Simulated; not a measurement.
# Point defects in Li

Take a 12-atom supercell of Li in the bcc (W type) structure (space group Im-3m, No. 229; a = 3.4763 Å) at its relaxed geometry as the base.

One neutral defect a cell, atoms relaxed at fixed cell.

Method: DFT with r2SCAN, PAW potentials and a 500 eV plane-wave cutoff, no spin-orbit coupling, earlier PAW set.

```csv
change,largest displacement of a host atom from its site in the perfect cell,pressure
perfect supercell,–,0.0 GPa
H interstitial (started 1.83 Å from the nearest host atom),[?],[?]
"Li interstitial (started 1.83 Å from the nearest host atom), symmetric start",1.18 Å,1.3 GPa
Na on a Li site,0.11 Å,0.9 GPa
Li interstitial (started 1.76 Å from the nearest host atom),1.02 Å,1.3 GPa
"Rb on a Li site, symmetric start",0.28 Å,2.6 GPa
```

**Question.** Some entries are withheld; estimate them.

**Answer.** 
- H interstitial (started 1.83 Å from the nearest host atom), largest displacement of a host atom from its site in the perfect cell: 0.40 Å
- H interstitial (started 1.83 Å from the nearest host atom), pressure: -0.4 GPa

In so small a cell the defect repeats every few ångströms: this is an ordered compound, not a dilute defect. Defects with a symmetric start kept the site's symmetry and may sit on a saddle; the others started slightly shaken. All final runs are without spin polarisation.
